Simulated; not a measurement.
Results of dielectric-dependent PBEsol hybrid (plane waves, PAW) for MgZnO2 (P3m1, No. 156, 4 atoms in the cell; start mp-1221905).

Numerical settings: plane-wave cutoff 460 eV, 9×9×6 k mesh (along the axes of the cell as run), Fermi–Dirac smearing 0.01 eV, exact-exchange fraction 0.260 as found, scalar-relativistic PAW data made under PBE.

Cell (relaxed with PBEsol):

```cif
data_MgO2Zn
_chemical_formula_sum 'Mg1 Zn1 O2'
_space_group_name_H-M_alt 'P 1'
_space_group_IT_number 1
_cell_length_a 3.26511
_cell_length_b 3.26511
_cell_length_c 5.12437
_cell_angle_alpha 90.000
_cell_angle_beta 90.000
_cell_angle_gamma 120.000
loop_
_space_group_symop_operation_xyz
  'x, y, z'
loop_
_atom_site_label
_atom_site_type_symbol
_atom_site_fract_x
_atom_site_fract_y
_atom_site_fract_z
_atom_site_occupancy
Mg1 Mg 0.33333 0.66667 0.49612 1
Zn1 Zn 0.66667 0.33333 0.00285 1
O1 O 0.33333 0.66667 0.88465 1
O2 O 0.66667 0.33333 0.38837 1
```

What does this level give for the band gap?


* **band gap**: 4.23 eV (on the SCF k mesh)

Note: cell and atoms aren't relaxed at this level (pressure -3.1 GPa).

It cost around 5 core-minutes (rough) of CPU time.

A start named mp-… is a Materials Project structure, which need not be a measured phase.
